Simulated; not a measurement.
Start of a relaxation of Ga(P,As) alloy cell Ga9As5P4 (zinc blende start), prepared with a machine-learned potential:

```xyz
54
Lattice="-0.0006 8.4542 8.4526 8.4533 -0.0008 8.4527 8.4534 8.4544 -0.0009" Properties=species:S:1:pos:R:3 pbc="T T T"
Ga    -0.1048    -0.0162     0.0081
Ga     2.8785     2.8758    -0.0590
Ga     5.6828     5.5830     0.0476
Ga     2.8119    -0.0068     2.8012
Ga     5.6488     2.8488     2.6997
Ga     8.4305     5.6228     2.7089
Ga     5.7188     0.0531     5.6991
Ga     8.5227     2.7633     5.6800
Ga    11.2745     5.5059     5.6433
Ga    -0.0506     2.8581     2.7615
Ga     2.9448     5.6302     2.7910
Ga     5.6440     8.3422     2.7979
Ga     2.8142     2.8215     5.6303
Ga     5.5932     5.6909     5.5616
Ga     8.4377     8.4526     5.6279
Ga     5.7447     2.8001     8.4594
Ga     8.4795     5.5106     8.4388
Ga    11.2866     8.4431     8.4641
Ga    -0.0855     5.5781     5.7265
Ga     2.8623     8.5251     5.5712
Ga     5.5736    11.3267     5.6976
Ga     2.7349     5.5765     8.5212
Ga     5.6280     8.6031     8.4350
Ga     8.3892    11.3364     8.5090
Ga     5.6157     5.5156    11.2867
Ga     8.4558     8.5936    11.2810
Ga    11.2137    11.3229    11.3361
As     1.4068     1.4338     1.3509
P      4.2495     4.2270     1.3678
P      7.0275     7.0171     1.3895
As     4.2582     1.4179     4.2117
As     7.0732     4.1991     4.2223
As     9.8621     6.9977     4.2198
P      7.0891     1.4247     7.0613
P      9.8775     4.1743     7.0425
As    12.7022     7.0058     7.0443
As     1.4054     4.2645     4.2105
P      4.2226     7.0694     4.2085
As     6.9888     9.8792     4.2337
As     4.2456     4.2353     7.0636
As     7.0309     7.0382     7.0790
As     9.8317     9.8932     7.0784
P      7.0431     4.2180     9.8516
As     9.8430     7.0356     9.8894
As    12.6788     9.8889     9.9010
As     1.4122     7.0692     7.0248
P      4.2175     9.9067     7.0215
P      7.0013    12.6551     7.0901
As     4.2604     7.0347     9.8383
P      7.0484     9.9091     9.8487
P      9.8305    12.6537     9.8908
As     7.0488     7.0424    12.6576
P      9.8824     9.8934    12.7001
P     12.6648    12.6423    12.6921
```

All values below come from PBE (plane waves to 420 eV, PAW). Spin–orbit coupling is left out. Its k-point mesh 2×2×2 shifted by 0.5, 0.5, 0.5, Fermi–Dirac width 0.01 eV.

Held fixed: nothing of the cell; free forces relaxed under 0.03 eV/Å.

Question: What does it relax into, and how much energy is released?

Answer: The energy falls by 0.312 eV, and the end has space group P1.

```xyz
54
Lattice="-0.0148 8.4442 8.4435 8.4438 -0.0150 8.4437 8.4434 8.4440 -0.0146" Properties=species:S:1:pos:R:3 pbc="T T T"
Ga    -0.0722    -0.0025     0.0012
Ga     2.8477     2.8491    -0.0426
Ga     5.6638     5.5928     0.0258
Ga     2.8160    -0.0121     2.8225
Ga     5.6310     2.8181     2.7358
Ga     8.4386     5.6223     2.7311
Ga     5.6644     0.0244     5.6650
Ga     8.4844     2.7668     5.6628
Ga    11.2601     5.5472     5.6148
Ga    -0.0367     2.8451     2.7727
Ga     2.8807     5.6304     2.8082
Ga     5.6238     8.3709     2.8014
Ga     2.8070     2.8089     5.6253
Ga     5.5835     5.6631     5.5853
Ga     8.4366     8.4420     5.6166
Ga     5.6971     2.8007     8.4420
Ga     8.4396     5.5460     8.4401
Ga    11.2553     8.4324     8.4305
Ga    -0.0450     5.5956     5.6714
Ga     2.8376     8.4813     5.5848
Ga     5.5803    11.2880     5.6565
Ga     2.7624     5.5842     8.4815
Ga     5.6241     8.5131     8.4337
Ga     8.3918    11.2911     8.4681
Ga     5.6134     5.5534    11.2569
Ga     8.4331     8.5033    11.2534
Ga    11.2117    11.2824    11.2873
As     1.4052     1.4176     1.3823
P      4.2368     4.2225     1.3835
P      7.0263     7.0185     1.3878
As     4.2436     1.4142     4.2115
As     7.0452     4.2091     4.2062
As     9.8457     7.0016     4.2058
P      7.0555     1.4038     7.0448
P      9.8612     4.1876     7.0312
As    12.6832     6.9988     7.0331
As     1.3992     4.2325     4.2112
P      4.2149     7.0474     4.2049
As     7.0044     9.8618     4.2078
As     4.2254     4.2162     7.0459
As     7.0242     7.0284     7.0398
As     9.8264     9.8663     7.0453
P      7.0291     4.2031     9.8431
As     9.8447     7.0178     9.8537
As    12.6688     9.8509     9.8577
As     1.3916     7.0473     7.0387
P      4.2097     9.8753     7.0237
P      7.0058    12.6571     7.0504
As     4.2211     7.0250     9.8441
P      7.0254     9.8736     9.8386
P      9.8199    12.6486     9.8515
As     7.0266     7.0248    12.6651
P      9.8472     9.8580    12.6676
P     12.6490    12.6363    12.6632
```
